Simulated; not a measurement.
## YN: energy against strain

YN (rock salt, Fm-3m, 13.996 Å³/atom at rest) under an equal strain ε in the (001) plane with the normal axis free, as in a coherent film. LDA in a plane-wave DFT program (PAW, default set), 420 eV, 12×12×12 Γ-centred mesh, Fermi-Dirac smearing 0.05 eV; ions are relaxed within the symmetry of each cell.

Here s stands for strain and y for E less E0.

```csv
strain (%),E less E0 (meV/atom)
-1.50,8.83
-1.00,3.86
-0.50,0.97
0.00,0.00
0.50,0.91
1.00,3.54
1.50,7.81
3.00,?
```

The 7 complete rows are fitted with a parabola, y against s. Least squares gives y = 0.010 - 0.2686·s + 3.6933·s². Residuals (row less fit): 0.107, -0.112, -0.098, -0.010, 0.111, 0.105, -0.107; standard error 0.131 (degrees of freedom: 4). Twice the quadratic coefficient over the volume, 2 × 3.6933 meV × 10⁴ × 0.1602 / 13.996 Å³, is twice the biaxial elastic modulus of this plane = 846 ± 13 GPa.

**Question.** What does the fit predict for y at s = 3.00, and how far is the calculated value from it?

**Answer.** y = 0.010 - 0.2686 × 3.0 + 3.6933 × 3.0² = 32.444 meV/atom. The calculation gives 29.50 meV/atom, 2.944 meV/atom below the prediction (10.0 % of the calculated value). The row lies outside the fitted rows, so this is an extrapolation. From the scatter of the fitted rows alone, a prediction at this place has a standard error of 0.500 meV/atom, so the miss is 5.9 times that.

One order more, fitted to all 13 runs of the series, follows each within 0.04, so the miss is the next term of a smooth law. This level leaves no gap over 0.05 eV at strain -1.50, -1.00, -0.50, 0.00, 0.50, 1.00, 1.50, 3.00, where the mesh may be coarse. Rows are the converged runs of the series near zero and its far end; series whose fitted rows scatter by over a few per cent of the range, as at a crossing or softening among them, aren't shown in this form. Most that stay on the fit to the last digits aren't either.
